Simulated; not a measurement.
Start from W in the bcc (W type) structure (space group Im-3m, No. 229; a = 3.1838 Å; relaxed with 0.1 eV smearing). Axes: x, y, z lie along the cube axes.

(Cell as relaxed with PBE.)

Levels (PAW): PBE (420 eV, without spin-orbit coupling); r2SCAN (500 eV, no SOC).

Each level relaxes its own structure.

```json
[
 {"base": "volume per atom", "PBE": "16.14 Å³", "r2SCAN": "15.91 Å³"},
 {"base": "lattice parameter a", "PBE": "3.184 Å", "r2SCAN": "3.169 Å"},
 {"base": "band gap", "PBE": "zero", "r2SCAN": "zero"}
]
```

The change: the cell is compressed by 4.35 % along z with no lateral relaxation, atoms relaxed at fixed cell.

| quantity | PBE | r2SCAN |
|---|---|---|
| energy relative to the base (free energy F) | +54 meV/atom | ? |
| band gap | zero | ? |
| stress (xx, yy, zz, yz, xz, xy; compression positive) | (9.8, 9.8, 25.7, 0.0, 0.0, 0.0) GPa | ? |
| shortest interatomic distance | 2.718 Å | ? |

### Question
Predict the r2SCAN column.

### Answer

- energy relative to the base (free energy F), r2SCAN: +57 meV/atom
- band gap, r2SCAN: zero
- stress (xx, yy, zz, yz, xz, xy; compression positive), r2SCAN: (10.0, 10.0, 27.6, 0.0, 0.0, 0.0) GPa
- shortest interatomic distance, r2SCAN: 2.705 Å

PBE's energy relative to the base lies 3.2 meV/atom below r2SCAN's; PBE's shortest interatomic distance lies 0.013 Å above r2SCAN's (0.5 %); the two agree on the band gap. Neither level is exact; r2SCAN is the comparison here, not a measurement.

The cells carry an imposed strain or load. Whether these cells are dynamically stable was not tested. The final runs are not spin-polarised.
